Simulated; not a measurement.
## Pressure series in Li

The parent structure is Li in the fcc (Cu type) structure (space group Fm-3m, No. 225; a = 4.321 Å).

Cell and atoms are relaxed at each pressure.

Computed with PBEsol (plane waves to 420 eV, PAW, without spin-orbit coupling).

| pressure (GPa) | volume per atom (Å³/atom) |
|---|---|
| -2 | 24.763 |
| -1 | 21.934 |
| 0 | 20.167 |
| 0.3 | 19.738 |
| 0.7 | ? |
| 1.5 | 18.339 |
| 5 | 15.802 |
| 7.5 | 14.625 |
| 10 | 13.721 |

### Question
Fit the third-order Birch–Murnaghan form P(V) = (3B₀/2)[(V₀/V)^(7/3) − (V₀/V)^(5/3)]·[1 + (3/4)(B₀′ − 4)((V₀/V)^(2/3) − 1)] (squares taken in P) to the rows shown and predict the withheld row.

### Answer
Least squares on the printed values gives V₀ = 20.140 Å³/atom, B₀ = 13.7 GPa, B₀′ = 3.4; this predicts 19.214 Å³/atom, and the run gives 19.226 Å³/atom, 0.012 higher.

Load acts through the strain it causes; cell and atoms are relaxed under it. Whether these cells are dynamically stable was not tested. Competing high-pressure phases were not computed. This is not the structure that Li has at room temperature and ambient pressure.

The program is a quantum-chemistry and plane-wave code.
